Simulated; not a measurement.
## Cohesive energy of CsCl-type AlPd (structure not from a measured cell) at several levels of theory

No measured value is used here.

```csv
level (code),value (eV/atom),cell (Å³/atom)
LDA,5.46,13.72
PBE,4.44,14.55
PBEsol,5.02,14.08
PBE-D3(BJ),4.96,14.01
r²SCAN,4.73,14.21
r²SCAN+rVV10,4.97,14.10
```

LDA, PBE, PBEsol, PBE-D3(BJ), r²SCAN, r²SCAN+rVV10: the relaxation could not lower the start's symmetry, so the cell can be a saddle point above a distorted one. Each level is taken at its own relaxed cell. Cutoffs differ between the levels. The program's density-functional and Hartree–Fock values are scalar-relativistic unless marked +SOC, with PAW data made under PBE.

The program is a code for electronic structure.
